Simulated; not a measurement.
## W_In in bixbyite In2O3

These are PBE, PAW (plane waves to 420 eV) values and carry that method's errors. Cell: 80 sites, 1×1×1 repeats of a cell of 80 atoms; final energies on a 2×2×2 Γ-centred mesh. Site at the start: the less symmetric kind of In site, on a twofold axis. Finite-size correction: monopole term and site-potential alignment. Dielectric constants: PBE linear response of the host. Host gap at this level: 0.94 eV. Finite-size and sampling errors can reach tenths of an eV here. The semilocal functional narrows the gap, so deep levels can fall outside it. Spin–orbit coupling is left out, which matters for these heavy elements. Each state is the lowest found from its start.

Charges with a result: +2, +1, 0, −1. Others weren't obtained, and one of them could lie lower, also by skipping a charge.

| charge | moment (μB) | point group | largest move off a lattice site (Å) | image correction with alignment (eV) | above the lowest spin state (eV) |
|---|---|---|---|---|---|
| +2* | quenched | C2 | 0.40 | – | 0.00 |
| +1* | fractional | – | 0.40 | – | 0.00 |
| +1* | not spin-polarised | C2 | 0.40 | – | 0.01 |
| 0† | fractional | – | 0.37 | 0.00 | 0.00 |
| 0† | fractional | – | 0.37 | 0.00 | 0.00 |
| −1† | fractional | – | 0.25 | -0.01 | 0.00 |
| −1† | not spin-polarised | – | 0.37 | -0.04 | 0.10 |

* At this level the carrier isn't localised at the defect: at charge +2 electrons occupy the conduction band; at charge +1 electrons occupy the conduction band. Such a state is shallow or no state of the defect, and this cell gives it no level.

† Not settled in this cell, so no level is given: charge 0: fractional moment, level within 0.1 eV of a band edge or past it; charge −1: fractional moment, level within 0.1 eV of a band edge or past it.

Point groups are those of the whole cell at tolerances of 0.03 and 0.1 Å ("near" where only the looser one holds); none is given for unsettled states.

Starting moments that weren't kept: charge +2 began with 1 μB and ended with 0.0; charge +1 began with 2 μB and ended with 0.2; charge 0 began with 3 μB and ended with 1.2; charge −1 began with 4 μB and ended with 2.2.

Flagged in the runs: a doubtful potential alignment, a host whose relaxation on this sampling wasn't shown to rest, a strain field that reaches the edge of the cell, host ions not shown at rest.

All states together cost around 10 core-hours (rough).
